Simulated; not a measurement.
Functionals compared on OH on the 1x1 (0001) surface of hcp Ru, one in a 2x2 cell, started at the site 'top Ru', in the program (plane waves, PAW). The structure was relaxed with PBE; the other rows are single points on it, each with its references at the same level. Cutoff 420 eV (500 eV for r2SCAN).

Set-up: 18 atoms, 6.3 Å thick at the start under the adsorbate (thin: gaps and levels are the slab's own); mesh 6x6x1; 0.1 eV smearing; dipole correction on; 8 atoms held, the rest relaxed; no symmetry held; spin-polarised, no spin-orbit, no U, no dispersion correction. The starting moment vanished. At the end it is bonded to 2 Ru. In PBE it is, or lies within 0.03 eV of, the lowest of the starts that converged. These notes are the PBE run's. r2SCAN: The program's check for a lower electronic state was not made. Adsorption energies are against H2O(g) − ½ H2(g). A negative adsorption energy means that the adsorbate is more stable on the surface than in its reference.

```tsv
functional	adsorption energy (eV)	work function of the top face (eV)	change of the work function (eV)	magnetic moment of the cell (μB)	rough cost of the single point
PBE	-0.10	4.39	-0.61	0.00	–
RPBE	0.10	4.24	-0.58	0.00	very roughly 8 core-minutes
r2SCAN	-0.31	4.41	-0.59	0.00	around 20 core-minutes (rough)
```

The program is an electronic-structure code.
